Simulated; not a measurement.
**Mg3Sb2: element substitutions**

The reference is Mg3Sb2 (space group P-3m1, No. 164; a = 4.567 Å, c = 7.247 Å).

Each row replaces one element on all its sites; cell and atoms are relaxed.

Computed with r2SCAN, PAW, 500 eV (scalar-relativistic without spin-orbit coupling).

| case | volume per atom | c/a ratio |
|---|---|---|
| base | 26.18 Å³ | 1.587 |
| Sb → Fe | 18.90 Å³ | 1.237 |
| Mg → Ta | 22.26 Å³ | 1.774 |
| Mg → Be | 17.21 Å³ | 1.716 |

Mg3Fe2 was run ferromagnetic, with about 2.8 μB on each Fe; other magnetic orders were not ruled out. Whether these cells are dynamically stable was not tested. As relaxed here, Mg3Fe2, Ta3Sb2 and Be3Sb2 are hypothetical phases, not in the database extracts checked. Spin-polarised in the final run: Mg3Fe2; the other runs are not. An odd electron count without spin: Ta3Sb2. Mg3Fe2 changed shape or symmetry markedly on relaxing and may have left the parent's structure type.
